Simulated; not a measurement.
Take Mg2Ge in the anti-fluorite structure (space group Fm-3m, No. 225; a = 6.364 Å) as the base. Axes: x, y, z lie along the cube axes.

Structures relaxed with PBEsol (PAW, no SOC).

Base:

Simulated powder pattern, Cu Kα, λ = 1.54184 Å (kinematic, ideal powder, no thermal factors, no anomalous dispersion; the 10 strongest lines at most, above 2 %, up to 2θ = 90°):

```csv
2θ (°),I/Imax (%),hkl
24.22,90,(111)
28.04,4.5,(200)
40.07,100,(220)
47.37,44,(311)
57.96,16,(400)
63.74,18,(331)
72.80,32,(422)
78.01,13,(511)
86.50,9.9,(440)
```

It is then changed as follows: uniaxial strain ε_zz = −1.50 %, all other strain components held at zero, atoms relaxed at fixed cell.

After the change:

Simulated powder pattern, Cu Kα, λ = 1.54184 Å (kinematic, ideal powder, no thermal factors, no anomalous dispersion; the 10 strongest lines at most, above 2 %, up to 2θ = 90°):

```tsv
2θ (°)	I/Imax (%)	hkl
24.35	100	(111)
40.07	38	(220)
40.39	74	(202)
47.44	33	(311)
48.00	16	(113)
57.96	12	(400)
64.26	13	(313)
73.01	24	(422)
73.66	12	(224)
87.33	7.3	(404)
```

The indices refer to the base's conventional cell; one index is shown for lines that coincide. The space group is now I4/mmm (No. 139).

No phonon test of stability was made. All final runs are without spin polarisation.
